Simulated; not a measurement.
CsSnBr3, pressure series

The reference is CsSnBr$_{3}$ in the cubic perovskite structure (space group Pm-3m, No. 221; a = 5.764 Å).

Cell and atoms are relaxed at each pressure.

Levels (PAW): PBEsol (420 eV, without spin-orbit coupling); r2SCAN (500 eV, spin-orbit coupling left out).

Band gaps by level, all at the geometries relaxed with PBEsol:

```tsv
case	PBEsol	r2SCAN
base	0.22 eV	0.45 eV
pressure −2 GPa	0.80 eV	?
pressure −1 GPa	0.49 eV	?
pressure 3 GPa	zero	zero
pressure 15 GPa	zero	zero
pressure 30 GPa	zero	zero
pressure 50 GPa	zero	zero
pressure 100 GPa	zero	zero
```

Problem. Complete the table.

Solution. 
- pressure −2 GPa, r2SCAN: 1.08 eV
- pressure −1 GPa, r2SCAN: 0.74 eV

Single points use the geometry relaxed with PBEsol. The mesh was chosen for an insulator and is coarse for the gapless case. Load acts through the strain it causes; cell and atoms are relaxed under it. No phonon test of stability was made. Competing high-pressure phases were not computed. All final runs are without spin polarisation. Many cubic perovskites are stable only at high temperature; tilts and polar distortions were not tested. The zero or small gap of CsSnBr3 can change with the level of theory.
